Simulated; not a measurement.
## Pressure series in PbS

The parent structure is PbS in the rock salt structure (space group Fm-3m, No. 225; a = 6.009 Å).

Cell and atoms are relaxed at each pressure.

The values are results of PBE (PAW, no SOC), not measurements.

Notes on the quantities. enthalpy: H = E + PV relative to the base's energy.

```csv
case,width of the top valence band,enthalpy,band gap,electron mass
base,3.16 eV,–,0.49 eV,0.16 mₑ (at L)
pressure −2 GPa,[?],-0.35 eV/atom,[?],"0.19 mₑ along k, 0.16 mₑ across (at L)"
pressure −1 GPa,3.02 eV,-0.17 eV/atom,0.56 eV,"0.17 mₑ along k, 0.16 mₑ across (at L)"
pressure 0.9 GPa,3.28 eV,+0.15 eV/atom,0.44 eV,"0.14 mₑ along k, 0.16 mₑ across (at L)"
pressure 2.1 GPa,3.43 eV,+0.35 eV/atom,0.36 eV,"0.12 mₑ along k, 0.16 mₑ across (at L)"
pressure 4.5 GPa,3.72 eV,+0.73 eV/atom,0.22 eV,"0.078 mₑ along k, 0.16 mₑ across (at L)"
pressure 9 GPa,–,+1.42 eV/atom,zero,–
```

Question: What belongs in the blanks?

Answer: 
- pressure −2 GPa, width of the top valence band: 2.87 eV
- pressure −2 GPa, band gap: 0.62 eV

Spin-orbit coupling, missing from the scalar runs, can matter with Pb. Load acts through the strain it causes; cell and atoms are relaxed under it. Masses are band curvatures over ±0.01 Å⁻¹ around the edge. Along k means along the line from Γ to the band edge. Stability against distortions was not tested. Competing high-pressure phases were not computed. The final runs are not spin-polarised. Gaps under 0.05 eV, about the width of the smearing, are given as zero. The zero or small gap of PbS under pressure 4.5 GPa and PbS under pressure 9 GPa can change with the level of theory.
